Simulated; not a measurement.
A periodic model of amorphous Si$_{28}$C$_{16}$N$_{24}$H$_{8}$: The frame is taken from the quench, at a set temperature of 300 K (mean kinetic temperature of the stretch 383 K), run with the CHGNet potential and a short-range wall. N atoms were pushed apart under 1.9 Å during the dynamics, to hinder bonds among them. The volume is set by the preparation, not predicted. It is a model cell: composition and starting density were chosen by hand, and all elements were melted together. Levels lie close to the Fermi energy in this frame, and no moments were tried. The stretch lasted under a few ps.

```yaml
crystal:
  lattice:
    - [9.82927, 0.00000, 0.00000]
    - [0.00000, 9.82927, 0.00000]
    - [0.00000, 0.00000, 9.82927]
  atoms:
    - { symbol: Si, position: [0.92711, 0.79365, 0.97876] }
    - { symbol: Si, position: [0.99225, 0.29292, 0.59798] }
    - { symbol: Si, position: [0.24512, 0.44742, 0.57502] }
    - { symbol: Si, position: [0.49690, 0.24909, 0.34622] }
    - { symbol: Si, position: [0.72462, 0.89943, 0.52700] }
    - { symbol: Si, position: [0.13085, 0.72947, 0.20544] }
    - { symbol: Si, position: [0.67846, 0.33474, 0.68851] }
    - { symbol: Si, position: [0.71457, 0.35899, 0.24502] }
    - { symbol: Si, position: [0.67678, 0.56267, 0.98285] }
    - { symbol: Si, position: [0.65491, 0.07446, 0.88538] }
    - { symbol: Si, position: [0.99331, 0.75756, 0.48498] }
    - { symbol: Si, position: [0.32992, 0.16820, 0.49152] }
    - { symbol: Si, position: [0.90571, 0.05789, 0.37121] }
    - { symbol: Si, position: [0.76089, 0.60448, 0.61842] }
    - { symbol: Si, position: [0.27348, 0.50866, 0.88730] }
    - { symbol: Si, position: [0.54140, 0.53216, 0.44436] }
    - { symbol: Si, position: [0.33687, 0.71371, 0.43120] }
    - { symbol: Si, position: [0.90550, 0.10820, 0.92058] }
    - { symbol: Si, position: [0.91716, 0.33902, 0.10786] }
    - { symbol: Si, position: [0.47048, 0.88314, 0.27994] }
    - { symbol: Si, position: [0.41408, 0.25770, 0.77825] }
    - { symbol: Si, position: [0.05155, 0.62524, 0.74876] }
    - { symbol: Si, position: [0.96939, 0.49971, 0.39954] }
    - { symbol: Si, position: [0.17779, 0.04795, 0.27299] }
    - { symbol: Si, position: [0.49498, 0.94249, 0.00196] }
    - { symbol: Si, position: [0.01935, 0.30226, 0.84131] }
    - { symbol: Si, position: [0.67531, 0.83083, 0.79257] }
    - { symbol: Si, position: [0.09897, 0.87225, 0.77470] }
    - { symbol: C, position: [0.52639, 0.78192, 0.12029] }
    - { symbol: C, position: [0.34043, 0.00001, 0.89431] }
    - { symbol: C, position: [0.44927, 0.43006, 0.86784] }
    - { symbol: C, position: [0.14147, 0.64371, 0.03979] }
    - { symbol: C, position: [0.28604, 0.91178, 0.81157] }
    - { symbol: C, position: [0.65771, 0.92340, 0.34759] }
    - { symbol: C, position: [0.31597, 0.14840, 0.90829] }
    - { symbol: C, position: [0.30390, 0.10819, 0.15008] }
    - { symbol: C, position: [0.80066, 0.67516, 0.88176] }
    - { symbol: C, position: [0.15377, 0.12750, 0.44496] }
    - { symbol: C, position: [0.27093, 0.19442, 0.04017] }
    - { symbol: C, position: [0.95305, 0.14068, 0.10576] }
    - { symbol: C, position: [0.04676, 0.40655, 0.99398] }
    - { symbol: C, position: [0.15615, 0.49616, 0.03685] }
    - { symbol: C, position: [0.71749, 0.06734, 0.32488] }
    - { symbol: C, position: [0.64856, 0.16961, 0.24677] }
    - { symbol: N, position: [0.57398, 0.42101, 0.31957] }
    - { symbol: N, position: [0.07967, 0.70859, 0.92001] }
    - { symbol: N, position: [0.87428, 0.60166, 0.76875] }
    - { symbol: N, position: [0.06249, 0.64113, 0.34228] }
    - { symbol: N, position: [0.37340, 0.55840, 0.50015] }
    - { symbol: N, position: [0.63605, 0.48039, 0.60224] }
    - { symbol: N, position: [0.57748, 0.67476, 0.08230] }
    - { symbol: N, position: [0.74356, 0.40589, 0.06561] }
    - { symbol: N, position: [0.68532, 0.77042, 0.63292] }
    - { symbol: N, position: [0.81684, 0.25988, 0.59310] }
    - { symbol: N, position: [0.90590, 0.90838, 0.46292] }
    - { symbol: N, position: [0.18672, 0.51694, 0.72793] }
    - { symbol: N, position: [0.33872, 0.30286, 0.61135] }
    - { symbol: N, position: [0.02024, 0.14738, 0.49369] }
    - { symbol: N, position: [0.87720, 0.40188, 0.27941] }
    - { symbol: N, position: [0.07319, 0.76799, 0.63669] }
    - { symbol: N, position: [0.86862, 0.62162, 0.48975] }
    - { symbol: N, position: [0.58614, 0.21250, 0.76752] }
    - { symbol: N, position: [0.19241, 0.87038, 0.27668] }
    - { symbol: N, position: [0.08430, 0.41748, 0.50099] }
    - { symbol: N, position: [0.56731, 0.47766, 0.86413] }
    - { symbol: N, position: [0.97068, 0.94021, 0.88033] }
    - { symbol: N, position: [0.41521, 0.02253, 0.15185] }
    - { symbol: N, position: [0.00087, 0.08475, 0.21256] }
    - { symbol: H, position: [0.63864, 0.14355, 0.13842] }
    - { symbol: H, position: [0.21368, 0.46858, 0.12852] }
    - { symbol: H, position: [0.19669, 0.27531, 0.06182] }
    - { symbol: H, position: [0.35158, 0.81733, 0.78443] }
    - { symbol: H, position: [0.79348, 0.16240, 0.57520] }
    - { symbol: H, position: [0.71379, 0.85695, 0.27082] }
    - { symbol: H, position: [0.69851, 0.33135, 0.00486] }
    - { symbol: H, position: [0.59445, 0.66336, 0.40181] }
```

Calculation: PBE, scalar-relativistic without spin-orbit coupling (plane waves to 420 eV, PAW). Sampling: the zone centre alone; Fermi-Dirac width 0.02 eV; no spin polarisation. One k-point is coarse where levels lie close to the Fermi energy, as here: forces can move by some tenths of an eV/Å on a denser mesh.

Task: What static pressure (without the ions' kinetic part) does the frame have on this sampling and cutoff?

Result: -1.11 GPa

Task: Give the DFT forces beside those of the CHGNet potential, and the mean absolute difference of the components.

Result: 
```tsv
atom	Fx	Fy	Fz	Fx CHGNet	Fy CHGNet	Fz CHGNet
Si1	-0.23	-0.10	1.53	-0.39	0.06	-0.49
Si2	-0.52	-1.24	0.52	0.09	-0.42	0.09
Si3	0.81	0.25	-0.18	0.48	0.25	-0.02
Si4	-0.08	-0.19	-1.65	0.25	0.32	-0.50
Si5	0.94	2.56	-1.75	0.76	0.66	-0.75
Si6	-1.01	0.95	0.31	-0.16	-0.01	0.99
Si7	2.30	0.06	-0.40	0.47	-0.15	-0.22
Si8	-0.81	-1.21	0.04	-0.44	-0.40	0.01
Si9	-1.06	1.99	-1.05	-0.51	0.35	-0.31
Si10	0.81	0.17	-1.76	0.57	-0.20	-0.36
Si11	-1.16	-0.37	-2.83	-0.85	-0.38	-1.28
Si12	-0.46	-0.16	0.26	0.42	0.09	0.26
Si13	-0.58	0.52	0.35	-0.22	0.19	-0.03
Si14	0.05	0.63	2.14	-0.05	0.53	1.00
Si15	1.27	0.16	0.78	0.41	-0.03	-0.45
Si16	0.14	-0.82	2.75	-0.10	-0.42	1.24
Si17	-1.42	2.58	-0.03	-0.08	0.93	-0.41
Si18	0.86	-1.37	0.73	-0.25	-0.22	-0.04
Si19	1.38	0.19	-0.40	0.36	0.13	0.29
Si20	0.01	0.74	-0.27	-0.09	0.30	-0.34
Si21	-1.40	0.16	0.46	-0.67	0.35	0.62
Si22	-1.04	0.32	1.43	-0.19	0.21	0.29
Si23	-0.38	2.02	-1.36	-0.27	0.94	-0.68
Si24	-1.00	-1.97	-0.21	-0.43	-0.94	0.08
Si25	-1.29	1.12	0.21	-0.73	0.62	0.30
Si26	0.14	-0.58	-0.40	-0.33	-0.83	-0.40
Si27	-0.01	0.32	2.61	0.28	0.08	1.27
Si28	1.61	2.10	1.93	0.43	1.20	1.03
C29	-0.03	1.82	-0.23	0.04	-0.07	-0.09
C30	1.99	2.33	0.50	0.97	3.16	2.11
C31	-3.41	-0.20	-0.67	-1.80	-0.35	-0.08
C32	0.55	1.84	-0.87	-0.38	1.24	-0.88
C33	-1.54	-3.10	-2.44	-0.72	-4.50	-2.92
C34	-0.43	-0.23	-1.62	-0.03	0.67	-0.70
C35	-0.40	0.12	-0.16	-0.06	-0.52	0.37
C36	0.92	0.45	0.97	0.62	-0.48	-0.20
C37	-0.22	-0.19	-0.35	-0.12	0.40	0.01
C38	-0.27	0.21	-0.56	-0.74	0.15	0.25
C39	1.09	-0.95	0.23	0.44	-0.60	-0.54
C40	-2.05	2.93	-3.64	-1.21	1.02	-1.47
C41	-1.80	-1.07	0.14	-1.03	-0.26	-0.64
C42	1.07	-0.83	-0.97	1.20	0.33	0.39
C43	1.40	-0.95	1.79	0.81	-1.61	0.80
C44	0.43	2.30	0.47	0.53	1.08	0.38
N45	-1.21	-1.12	0.39	-0.57	-0.40	0.13
N46	-0.34	-0.25	-1.96	0.38	-0.45	-0.03
N47	-2.00	-0.11	-0.92	-0.68	-0.15	-0.36
N48	0.22	0.71	0.08	0.10	0.78	-0.08
N49	-0.21	-1.67	-0.59	-0.41	-0.42	-0.15
N50	-0.17	1.06	-1.38	0.12	0.55	-0.92
N51	1.75	-3.38	-0.34	0.53	-0.91	-0.54
N52	-1.41	-0.52	-0.17	-0.73	-0.51	-0.35
N53	0.26	-2.22	-0.78	-0.09	-0.81	-0.62
N54	-1.10	2.67	1.38	-0.58	1.50	0.55
N55	-0.45	-1.87	0.10	-0.45	-0.68	0.02
N56	0.65	0.22	1.37	0.24	0.32	0.65
N57	0.32	-0.56	1.55	-0.16	-0.41	0.53
N58	1.92	0.07	-0.94	0.85	-0.29	-1.11
N59	1.80	0.49	0.60	1.08	-0.01	0.27
N60	0.49	-1.28	1.76	0.37	-0.44	1.05
N61	1.12	-1.09	-0.83	0.76	-0.46	-0.24
N62	-0.66	-1.59	0.16	0.15	-0.67	-0.15
N63	-0.25	0.89	-0.26	-0.17	0.58	-0.18
N64	0.05	-0.59	0.66	-0.21	-0.47	0.22
N65	3.38	0.76	1.52	1.69	0.92	1.08
N66	0.11	0.86	-1.47	0.41	-0.02	-0.34
N67	0.91	-2.09	0.05	-0.04	0.08	0.19
N68	1.13	-2.10	3.91	0.78	-0.97	2.20
H69	-0.57	-0.31	-0.52	-0.50	-0.13	-0.19
H70	0.19	-0.38	0.03	0.22	-0.23	0.09
H71	0.37	-0.28	-0.47	0.62	-0.37	-0.36
H72	-1.02	0.88	0.36	-1.04	1.53	0.32
H73	-0.31	-1.54	-0.43	-0.17	-0.88	-0.09
H74	-0.35	0.11	0.66	-0.02	0.14	0.52
H75	0.08	0.36	0.09	0.08	0.22	0.00
H76	0.12	0.55	-0.02	0.14	0.17	-0.07
```
(forces in eV/Å)
Mean absolute difference 0.602 eV/Å against an r.m.s. DFT component of 1.24 eV/Å.
